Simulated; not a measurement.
Effect of uniaxial strain ε_zz = −1.00 % on NaI

Start from NaI in the rock salt structure (space group Fm-3m, No. 225; a = 6.528 Å). Axes: x, y, z lie along the cube axes.

Modification: uniaxial strain ε_zz = −1.00 %, all other strain components held at zero; the atoms relax in the strained cell.

Computed with an electronic-structure code, PBE, PAW, cutoff 420 eV, spin-orbit coupling left out. Γ-centred 9×9×9 mesh, Fermi–Dirac width 0.05 eV.

* **Volume per atom**: 34.43 Å³ (base 34.78 Å³)
* **Space group**: I4/mmm (No. 139) (base Fm-3m (No. 225))
* **Shortest interatomic distance**: 3.231 Å (base 3.264 Å)
* **Energy relative to the base (free energy F)**: +0.4 meV/atom
* **Pressure (mean of the normal stresses, compression positive)**: 0.17 GPa (base 0.01 GPa)
* **Band gap**: 3.60 eV (base 3.58 eV)
* **Gap character**: direct at Γ (base direct at Γ)
* **Electron mass**: 0.27 mₑ (at Γ) (base 0.27 mₑ (at Γ))
* **Valence-band top at Γ (three highest levels, from the VBM)**: 0.00, 0.00, -0.01 eV (base 0.00, 0.00, 0.00 eV)
* **Valley order (the lowest conduction-band minima on the path, energy above the VBM, named in the base's zone)**: Γ 3.60 eV; X along [001] 4.48 eV; X along [100] 4.49 eV; L along [1-11] 5.09 eV (base Γ 3.58 eV; X along ⟨100⟩ 4.48 eV)
* **Stress (xx, yy, zz, yz, xz, xy; compression positive)**: (0.09, 0.09, 0.32, 0.00, 0.00, 0.00) GPa

Final structure:

```yaml
crystal:
  lattice:
    - [0.00000, 3.26405, 3.23141]
    - [3.26405, 0.00000, 3.23141]
    - [3.26405, 3.26405, 0.00000]
  atoms:
    - { symbol: Na, position: [0.00000, 0.00000, 0.00000] }
    - { symbol: I, position: [0.50000, 0.50000, 0.50000] }
```

With I present, leaving out spin-orbit coupling can change the band edges. Masses are band curvatures over ±0.01 Å⁻¹ around the edge. No phonon test of stability was made. Labels are those of the standard path for the cell's own space group.
